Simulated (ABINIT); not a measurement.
Worked example: self-consistent single point of SnTe (I4mm, 2 atoms in the cell) in ABINIT.

Computed with PBEsol, PAW (JTH v2.0 PBE PAW, files made for PBE) (plane waves; ABINIT 10.0.3).

```xyz
2
Lattice="0.0000 3.1442 3.1442 3.1442 0.0000 3.1442 3.1442 3.1442 0.0000" Properties=species:S:1:pos:R:3 pbc="T T T"
Sn     0.0000     0.0000     0.0500
Te     3.1442     3.1442     3.1442
```

Reference input (self-consistent single point, DFT, PBEsol, plane waves, PAW (JTH v2.0 PBE PAW, files made for PBE)): pseudos = [Sn.GGA_PBE-JTH.xml, Te.GGA_PBE-JTH.xml]; ecut = 20 Ha; pawecutdg = 40 Ha; ixc = -116133; occopt = 3; tsmear = 0.01 eV; ngkpt = 3 3 3; nshiftk = 1; shiftk = 0 0 0; potentials = JTH v2.0 PBE PAW; nband = 15; kptopt = 1. This run's input differs from it in these lines:

```diff
@@ -26,3 +26,3 @@
 nstep 50
-tolvrs 1.0e-10
+toldfe 1.0e-04
 prtwf 0
```

The program printed (abridged):

```
--- !BeginCycle
solver: {iscf: 17, nstep: 50, nline: 4, wfoptalg: 10, }
tolerances: {toldfe: 1.00E-04, }
...

     iter   Etot(hartree)      deltaE(h)  residm     nres2
 ETOT  1  -77.993097069230    -7.799E+01 1.758E-01 6.760E-01
 ETOT  2  -78.076116136905    -8.302E-02 4.135E-03 9.128E-02
 ETOT  3  -78.075740150623     3.760E-04 1.211E-02 1.863E-02
 ETOT  4  -78.075732280923     7.870E-06 1.373E-03 9.820E-04
 ETOT  5  -78.075733789418    -1.508E-06 1.054E-03 4.675E-05
 At SCF step    5, etot is converged :
  for the second time, diff in etot=  1.508E-06 < toldfe=  1.000E-04

 Cartesian components of stress tensor (hartree/bohr^3)
  sigma(1 1)=  8.97751629E-06  sigma(3 2)=  0.00000000E+00
  sigma(2 2)=  8.97751629E-06  sigma(3 1)=  0.00000000E+00
  sigma(3 3)=  5.69581614E-06  sigma(2 1)=  0.00000000E+00

 ----iterations are completed or convergence reached----

 reduced coordinates (array xred) for    2 atoms
       0.007951000000      0.007951000000      0.992049000000
       0.500000000000      0.500000000000      0.500000000000
 cartesian forces (eV/Angstrom) at end:
    1      0.00000000000000     0.00000000000000     0.05759867786762
    2     -0.00000000000000    -0.00000000000000    -0.05759867786762
 frms,max,avg= 3.3254612E-02 5.7598678E-02   0.000E+00  0.000E+00  2.180E-02 e/A
   [... lines left out ...]
 Fermi (or HOMO) energy (hartree) =  -0.03180   Average Vxc (hartree)=  -0.35631
 Fermi (or HOMO) energy (eV) =  -0.86544   Average Vxc (eV)=  -9.69573
   [... lines left out ...]
'-kT*entropy'       :  3.13598230883191E-16
total_energy        : -7.80731407590986E+01
total_energy_eV     : -2.12447820235164E+03
...

-Cartesian components of stress tensor (GPa)         [Pressure= -2.3194E-01 GPa]
- sigma(1 1)=  2.64127604E-01  sigma(3 2)=  0.00000000E+00
- sigma(2 2)=  2.64127604E-01  sigma(3 1)=  0.00000000E+00
- sigma(3 3)=  1.67576668E-01  sigma(2 1)=  0.00000000E+00

 Calculation completed.
```

The run met its energy threshold in 5 iterations, but its stress and forces are not converged: the reference input, with tolvrs 1.0e-10, gives a pressure of -0.129 GPa and a largest force of 0.0533 eV/Å. Both runs use a coarse 3×3×3 k-mesh that misses the L points, near which SnTe has its smallest gap, so neither run's pressure or force should be taken as converged with the mesh. 

The starting cell has typed, rounded lattice constants, without a prior relaxation at this level. Its lattice was rescaled by up to half a per cent. One atom was moved a little off its site on purpose. The potentials were made for another functional than the one used.

These are the values that this program gave, and no reference: the one-centre exchange-correlation terms come from a truncated expansion.
